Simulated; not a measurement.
The starting structures come from a database of crystals and need not be the phases stable at ambient conditions.

Data:

```
Co
1.0
    0.00000     1.75666     1.75666
    1.75666     0.00000     1.75666
    1.75666     1.75666     0.00000
Co
1
Direct
  0.00000   0.00000   0.00000
```

Space group of this cell: Fm-3m, fcc (Cu type). The cell is taken as given; by PBEsol its mean pressure is -8.7 GPa.

Signs of the converged moments (0: under 0.4 μB), in the order of the atoms: +.

Computed with PBEsol (plane waves, PAW).

Varied: the period of the mesh of the couplings. Costs are rough processor-time ratios of whole runs on one shared host; the tightest setting serves as the reference and is not exact either. The collinear order is imposed.

```json
[
 {"setting": "8×8×8", "rough cost against the tightest": "about 1/50", "mean-field ordering temperature (K)": "2020"},
 {"setting": "12×12×12", "rough cost against the tightest": "about 1/20", "mean-field ordering temperature (K)": "1750"},
 {"setting": "14×14×14", "rough cost against the tightest": "about 1/10", "mean-field ordering temperature (K)": "1710"},
 {"setting": "18×18×18", "rough cost against the tightest": "about 1/3", "mean-field ordering temperature (K)": "1770"},
 {"setting": "22×22×22", "rough cost against the tightest": "1", "mean-field ordering temperature (K)": "1790"}
]
```

Q: Which is the loosest setting from which on the mean-field ordering temperature stays within 180 K of the tightest one?

A: 12×12×12; its cost against the tightest setting's is about 1/20. The loosest setting misses by 230 K.
